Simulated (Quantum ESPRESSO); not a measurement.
## Quantum ESPRESSO run on Pb2Au (Ibam, 6 atoms in the cell): self-consistent single point

Method of the run: PBEsol, GBRV 1.5 ultrasoft (PBESOL) pseudopotentials (plane waves; Quantum ESPRESSO).

Input as run:

```fortran
&control
    calculation = 'scf'
    outdir = './tmp'
    pseudo_dir = './'
    tprnfor = .true.
    tstress = .true.
/
&system
    ibrav = 0
    nat = 6
    ntyp = 2
    ecutwfc = 40
    ecutrho = 320
    occupations = 'smearing'
    smearing = 'gauss'
    degauss = 0.0099958
/
&electrons
    conv_thr = 1.0e-11
    mixing_beta = 0.7
/
ATOMIC_SPECIES
Pb   207.2000  pb_pbesol_v1.uspp.F.UPF
Au   196.9666  au_pbesol_v1.uspp.F.UPF
ATOMIC_POSITIONS crystal
Pb    0.1596600000    0.1595600000    0.3192200000
Pb    0.8403400000    0.8404400000    0.6807800000
Pb    0.3403400000    0.6595600000    0.9999000000
Pb    0.6596600000    0.3404400000    0.0001000000
Au    0.7500000000    0.2500000000    0.5000000000
Au    0.2500000000    0.7500000000    0.5000000000
K_POINTS automatic
4 4 4  0 0 0
CELL_PARAMETERS angstrom
  -3.6353340000     3.6404380000     2.7996250000
   3.6353340000    -3.6404380000     2.7996250000
   3.6353340000     3.6404380000    -2.7996250000
```

The program printed (abridged):

```
     Message from routine setup:
     using ibrav=0 with symmetry is DISCOURAGED, use correct ibrav instead
     G-vector sticks info
     --------------------
     sticks:   dense  smooth     PW     G-vecs:    dense   smooth      PW
     Sum        2617    1311    423                96727    34149    6309

     bravais-lattice index     =            0
     lattice parameter (alat)  =      11.0684  a.u.
     unit-cell volume          =    1000.1253 (a.u.)^3
     number of atoms/cell      =            6
     number of atomic types    =            2
     number of electrons       =        78.00
     number of Kohn-Sham states=           47
     kinetic-energy cutoff     =      40.0000  Ry
     charge density cutoff     =     320.0000  Ry
     scf convergence threshold =      1.0E-11
     mixing beta               =       0.7000
     number of iterations used =            8  plain     mixing
     Exchange-correlation= SLA  PW   PSX  PSC
                           (   1   4  10   8   0   0   0)

     crystal axes: (cart. coord. in units of alat)
               a(1) = (  -0.620665   0.621536   0.477983 )
               a(2) = (   0.620665  -0.621536   0.477983 )
               a(3) = (   0.620665   0.621536  -0.477983 )

     reciprocal axes: (cart. coord. in units 2 pi/alat)
               b(1) = (  0.000000  0.804458  1.046062 )
               b(2) = (  0.805588  0.000000  1.046062 )
               b(3) = (  0.805588  0.804458  0.000000 )

     ./pb_pbesol_v1.uspp.F.UPF
     Pseudo is Ultrasoft + core correction, Zval = 14.0
     Using radial grid of  899 points,  6 beta functions with:
     Q(r) pseudized with  6 coefficients,  rinner =    1.000   1.000   1.000
                                                       1.000   1.000

     ./au_pbesol_v1.uspp.F.UPF
     Pseudo is Ultrasoft + core correction, Zval = 11.0
     Using radial grid of  985 points,  7 beta functions with:
     Q(r) pseudized with  6 coefficients,  rinner =    1.900   1.900   1.900
                                                       1.900   1.900   1.900
                                                       1.900

     atomic species   valence    mass     pseudopotential
     Pb               14.00   207.20000     Pb( 1.00)
     Au               11.00   196.96660     Au( 1.00)

      8 Sym. Ops., with inversion, found ( 4 have fractional translation)

   Cartesian axes

     site n.     atom                  positions (alat units)
         1        Pb     tau(   1) = (   0.1980665   0.1984689  -0.0000000  )
         2        Pb     tau(   2) = (   0.4225982   0.4230673   0.4779832  )
         3        Pb     tau(   3) = (   0.8187313   0.4230673   0.0000000  )
         4        Pb     tau(   4) = (  -0.1980665   0.1984689   0.4779832  )
         5        Au     tau(   5) = (   0.0000000   0.6215362   0.2389916  )
         6        Au     tau(   6) = (   0.6206648   0.0000000   0.2389916  )

     number of k points=    18  Gaussian smearing, width (Ry)=  0.0100
                       cart. coord. in units 2pi/alat
        k(    1) = (   0.0000000   0.0000000   0.0000000), wk =   0.0312500
        k(    2) = (   0.2013970   0.2011146   0.0000000), wk =   0.1250000
        k(    3) = (  -0.4027939  -0.4022292   0.0000000), wk =   0.0625000
   [... 15 lines left out ...]

     Dense  grid:    96727 G-vectors     FFT dimensions: (  64,  64,  64)

     Smooth grid:    34149 G-vectors     FFT dimensions: (  48,  48,  45)

     Initial potential from superposition of free atoms

     starting charge      77.9913, renormalised to      78.0000

     negative rho (up, down):  6.171E-02 0.000E+00

     Self-consistent Calculation

     iteration #  1     ecut=    40.00 Ry     beta= 0.70
     Davidson diagonalization with overlap
     ethr =  1.00E-02,  avg # of iterations =  2.4

     Threshold (ethr) on eigenvalues was too large:
     Diagonalizing with lowered threshold

     Davidson diagonalization with overlap
     ethr =  4.23E-04,  avg # of iterations =  2.3

     negative rho (up, down):  6.298E-02 0.000E+00

     total energy              =    -884.88900808 Ry
     estimated scf accuracy    <       0.35109895 Ry

     iteration #  2     ecut=    40.00 Ry     beta= 0.70
     Davidson diagonalization with overlap
     ethr =  4.50E-04,  avg # of iterations =  3.4

     negative rho (up, down):  6.228E-02 0.000E+00

     total energy              =    -884.92186041 Ry
     estimated scf accuracy    <       0.94089866 Ry

     iteration #  3     ecut=    40.00 Ry     beta= 0.70
     Davidson diagonalization with overlap
     ethr =  4.50E-04,  avg # of iterations =  2.2

     negative rho (up, down):  6.286E-02 0.000E+00

     total energy              =    -885.08592449 Ry
     estimated scf accuracy    <       0.00534864 Ry

   [... 7 blocks of this kind left out ...]

     iteration # 11     ecut=    40.00 Ry     beta= 0.70
     Davidson diagonalization with overlap
     ethr =  1.00E-13,  avg # of iterations =  9.4

     negative rho (up, down):  6.361E-02 0.000E+00

     total energy              =    -885.08884639 Ry
     estimated scf accuracy    <          1.9E-11 Ry

     iteration # 12     ecut=    40.00 Ry     beta= 0.70
     Davidson diagonalization with overlap
     ethr =  1.00E-13,  avg # of iterations =  1.0

     negative rho (up, down):  6.361E-02 0.000E+00

     End of self-consistent calculation

          k = 0.0000 0.0000 0.0000 (  4311 PWs)   bands (ev):

    -4.1929  -4.1464  -4.1268  -4.1264  -4.1032  -4.0972  -4.0968  -4.0666
    -4.0578  -4.0472  -4.0025  -3.9742  -3.9738  -3.9671  -3.9499  -3.9495
    -3.9194  -3.9192  -3.9113  -3.8451   1.0128   4.3830   5.3296   5.3312
     6.4248   7.8556   7.9858   7.9902   8.2547   8.6069   8.7440   9.1659
     9.4072   9.4076   9.7520  11.1567  11.1681  11.2981  11.2985  11.3148
    11.7657  12.9377  14.3121  14.7372  16.4387  16.4664  16.4943

          k = 0.2014 0.2011 0.0000 (  4262 PWs)   bands (ev):

    -4.1971  -4.1675  -4.1629  -4.1191  -4.1070  -4.1028  -4.0986  -4.0555
    -4.0442  -4.0228  -4.0160  -4.0129  -3.9540  -3.9498  -3.9383  -3.9316
    -3.9309  -3.9078  -3.9061  -3.8417   1.3913   3.9056   5.0084   5.4900
     6.3737   7.3849   7.6432   8.3293   8.3581   8.3651   8.6353   8.8697
     9.3888   9.4192  10.2115  10.3121  10.4234  11.3501  11.9122  12.5701
    13.2507  13.9771  14.2697  14.9354  15.0061  17.8206  18.1743

   [... 16 blocks of this kind left out ...]

     the Fermi energy is    12.8795 ev

!    total energy              =    -885.08884639 Ry
     estimated scf accuracy    <          7.0E-13 Ry
     smearing contrib. (-TS)   =      -0.00198065 Ry
     internal energy E=F+TS    =    -885.08686573 Ry

     The total energy is F=E-TS. E is the sum of the following terms:
     one-electron contribution =     -96.96919305 Ry
     hartree contribution      =     120.06480066 Ry
     xc contribution           =    -376.28953917 Ry
     ewald contribution        =    -531.89293417 Ry

     convergence has been achieved in  12 iterations

     negative rho (up, down):  6.361E-02 0.000E+00

     Forces acting on atoms (cartesian axes, Ry/au):

     atom    1 type  1   force =    -0.00302873   -0.00303085   -0.00000000
     atom    2 type  1   force =     0.00302873    0.00303085    0.00000000
     atom    3 type  1   force =    -0.00302873    0.00303085    0.00000000
     atom    4 type  1   force =     0.00302873   -0.00303085    0.00000000
     atom    5 type  2   force =     0.00000000   -0.00000000   -0.00000000
     atom    6 type  2   force =     0.00000000    0.00000000    0.00000000

     Total force =     0.008570     Total SCF correction =     0.000004

     negative rho (up, down):  6.361E-02 0.000E+00
          total   stress  (Ry/bohr**3)                   (kbar)     P=       16.49
   0.00009790  -0.00000000  -0.00000000           14.40       -0.00       -0.00
  -0.00000000   0.00009613   0.00000000           -0.00       14.14        0.00
  -0.00000000   0.00000000   0.00014227           -0.00        0.00       20.93

   JOB DONE.
```

The run converged in 12 iterations.

The starting cell comes from a database of computed structures (which also holds hypothetical and non-ambient phases and stackings), without a prior relaxation at this level. Its lattice was rescaled by a random factor within 2.5 % of one.

Cost on one core of a shared machine: roughly 4 min.
